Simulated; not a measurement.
Effective masses and thermopower of ZnS (I-4m2)

Consider the following.

```
ZnS
1.0
    0.00000     2.73928     2.60320
    2.73928     0.00000     2.60320
    2.73928     2.73928     0.00000
Zn S
1 1
Direct
  0.00000   0.00000   0.00000
  0.25000   0.25000   0.25000
```

Method: PBEsol with spin-orbit coupling, rigid bands (plane waves, PAW). Condition of this run: biaxial stress xx = yy = -2 GPa (compression positive) (the target of the relaxation). Geometry: cell and atoms relaxed with PBEsol, then loaded as said.

```json
{
  "band_gap": "1.90 eV",
  "electron conductivity mass (300 K, dilute)": "0.175 mₑ",
  "hole conductivity mass (300 K, dilute)": "0.76 (x), 0.76 (y), 0.46 (z) mₑ",
  "effective density of states N_c (300 K)": "1.8e18 cm⁻³",
  "effective density of states N_v (300 K)": "1.2e19 cm⁻³",
  "density_of_states_mass_electrons": "0.174 mₑ",
  "density_of_states_mass_holes": "0.63 mₑ",
  "Seebeck coefficient, n-type 1e19 cm⁻³, 300 K": "-102 μV/K",
  "Seebeck coefficient, p-type 1e19 cm⁻³, 300 K": "278 μV/K"
}
```

Rigid bands; masses and Seebeck coefficients take one relaxation time τ for all states and one kind of carrier; polarons and phonon drag are left out.
